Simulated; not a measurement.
A structure of wurtzite ZnS, (10-10) cell, strained to MgS (ZnS held in this type, which need not be the stable form; held in plane at the lattice of MgS) off equilibrium:

```xyz
8
Lattice="4.0545 0.0000 0.0000 0.0000 6.4928 0.0000 0.0000 0.0000 6.5322" Properties=species:S:1:pos:R:3 pbc="T T T"
Zn     0.0000     0.0000     0.0000
S      0.0000     2.4413     0.0000
Zn     2.0272     3.2464     1.0887
S      2.0272     5.6877     1.0887
Zn     2.0272     0.0000     3.2661
S      2.0272     2.4413     3.2661
Zn     0.0000     3.2464     4.3548
S      0.0000     5.6877     4.3548
```

Computed with PBE (plane waves to 420 eV, PAW). No spin–orbit coupling. Its k-point mesh 8×5×5, Fermi–Dirac width 0.01 eV.

Problem. What forces act on the atoms (eV/Å, in the order given), and what is the pressure?

Solution. 
| atom | Fx | Fy | Fz |
|---|---|---|---|
| Zn1 | 0.000 | 0.099 | 0.235 |
| S2 | 0.000 | -0.099 | 0.340 |
| Zn3 | 0.000 | 0.099 | -0.235 |
| S4 | 0.000 | -0.099 | -0.340 |
| Zn5 | 0.000 | 0.099 | 0.235 |
| S6 | 0.000 | -0.099 | 0.340 |
| Zn7 | 0.000 | 0.099 | -0.235 |
| S8 | 0.000 | -0.099 | -0.340 |

Pressure: -3.51 GPa.
